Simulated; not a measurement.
Results of r²SCAN-D4 (plane waves, PAW) for NiAs-type NiAs.

Run with plane-wave cutoff 560 eV, 18×18×12 k mesh (along the axes of the cell as run), Fermi–Dirac smearing 0.05 eV, no spin polarisation, scalar-relativistic PAW data made under PBE.

Shape and atoms are relaxed at each volume.

Pressure at four volumes; x = ln(V/13.937 Å³). One pressure is withheld.

| V (Å³/atom) | x | P (GPa) |
|---|---|---|
| 13.380 | -0.0408 | 6.84 |
| 13.937 | 0.0000 | -0.01 |
| 14.216 | 0.0198 | -2.87 |
| 14.495 | 0.0393 | ? |

Q: Pass a parabola P(x) through the three rows shown, estimate the bulk modulus and its pressure derivative near zero pressure, and predict the withheld pressure.

A: Slopes between the rows: (-0.01 − (6.84))/(0.0000 − (-0.0408)) = -167.89 and (-2.87 − (-0.01))/(0.0198 − (0.0000)) = -144.44 GPa. Their difference over the span 0.0606 is c = 23.45/0.0606 = 387.0 GPa, so P(x) = 6.84 + (-167.89)(x − (-0.0408)) + 387.0 (x − (-0.0408))(x − (0.0000)). At the middle row B = −dP/dx = −[-167.89 + 387.0 × 0.0408] = 152.1 GPa, and B′ = dB/dP = 2c/B = 5.1. At x = 0.0393 the parabola gives -5.39 GPa; the run gives -5.41 GPa. The Birch–Murnaghan fit to the energies at all volumes has B0 = 152 GPa and B′ = 4.9.

Note: the bulk modulus comes from volumes at which shape and atoms were relaxed.

The program is a quantum-chemistry and plane-wave code.
